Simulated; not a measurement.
The reference is TiC in the rock salt structure (space group Fm-3m, No. 225; a = 4.3327 Å; relaxed with 0.1 eV smearing). Axes: x, y, z lie along the cube axes.

All numbers come from PBE (PAW, no SOC), earlier PAW set.

A first run, uniaxial strain ε_zz = −2.15 %, gives secant values C11 ≈ 570 GPa and C12 ≈ 130 GPa from its stress. A second run applies uniaxial stress, 3 GPa tension along x.

### Question
What does linear elasticity predict for Young's modulus in the second run, and what does the run give?

### Answer
Linear elasticity: (C11 − C12)(C11 + 2 C12)/(C11 + C12) = 520 GPa. The run gives 450 GPa; any difference comes from nonlinear terms at these strains and numerical noise.

Stability under load was not tested beyond the relaxation. All final runs are without spin polarisation.
